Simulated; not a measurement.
# Alloy series in Si

Start from Si in the hexagonal diamond structure (space group P6_3/mmc, No. 194; a = 3.825 Å, c = 6.325 Å).

The other end (x = 1) is C in the same structure, hexagonal diamond (lonsdaleite) and not graphite (space group P6_3/mmc, No. 194): 5.63 Å³/atom, gap 3.05 eV.

C replaces a fraction x of Si; each row is one arrangement (x, atoms in the cell, starting space group or random), fully relaxed.

Computed with PBEsol (PAW, without spin-orbit coupling).

Candidates:
(a) x(C) = 0.75, 8 atoms, P2/m
(b) x(C) = 0.75, 8 atoms, Pmm2
(c) x(C) = 0.625, 8 atoms, Pm
(d) x(C) = 0.25, 8 atoms, P-6m2

Notes on the quantities. mixing energy:  energy per atom relative to the two end members, Si and C, in the same proportions; positive means above them (to 0.01 eV only: unlike meshes or grids).

Q: Order them by mixing energy, highest first.

A: (a) x(C) = 0.75, 8 atoms, P2/m (+0.696 eV/atom), (b) x(C) = 0.75, 8 atoms, Pmm2 (+0.62 eV/atom), (c) x(C) = 0.625, 8 atoms, Pm (+0.56 eV/atom), (d) x(C) = 0.25, 8 atoms, P-6m2 (+0.27 eV/atom)

Each candidate is one ordered arrangement in a small cell, which overstates ordering effects compared with a random alloy. Relaxations can't break the symmetry they start with, and stability was not tested. A zero or small gap at this level can be the functional's error rather than a property of the material.
